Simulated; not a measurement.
**SiC: point defects**

Base system: a 24-atom supercell of SiC in the zinc blende structure (space group F-43m, No. 216; a = 4.357 Å) at its relaxed geometry.

One neutral defect a cell, atoms relaxed at fixed cell.

Level of theory: PBEsol, no SOC.

| change | largest displacement of a host atom from its site in the perfect cell | gap of the supercell | total moment of the cell |
|---|---|---|---|
| perfect supercell | – | 1.24 eV | – |
| Si vacancy, symmetric start | 0.33 Å | 0.37 eV | 0.0 μB |
| Mg on a Si site, symmetric start | 0.21 Å | zero | 0.2 μB |
| Nb on a Si site | … | zero | 0.0 μB |
| Si interstitial (started 1.78 Å from the nearest host atom) | … | zero | 0.0 μB |
| Li interstitial (started 1.89 Å from the nearest host atom) | 0.07 Å | zero | 0.0 μB |

Problem. What belongs in the blanks?

Solution. 
- Nb on a Si site, largest displacement of a host atom from its site in the perfect cell: 0.19 Å
- Si interstitial (started 1.78 Å from the nearest host atom), largest displacement of a host atom from its site in the perfect cell: 0.18 Å

The magnetic state is the one reached from the starting moments; the real material's order can differ, and small cells can't hold many antiferromagnetic ones. In so small a cell the defect repeats every few ångströms: this is an ordered compound, not a dilute defect. The mesh was chosen for an insulator and is coarse for the gapless case. Defects with a symmetric start kept the site's symmetry and may sit on a saddle; the others started slightly shaken. The Si vacancy's row is a spinless state: an isolated neutral Si vacancy is expected to be high-spin, so its gap and displacement here belong to the spinless solution only. Seeded moments were not kept for Si vacancy, Mg on a Si site, Nb on a Si site and Si interstitial (started 1.78 Å from the nearest host atom) and more.
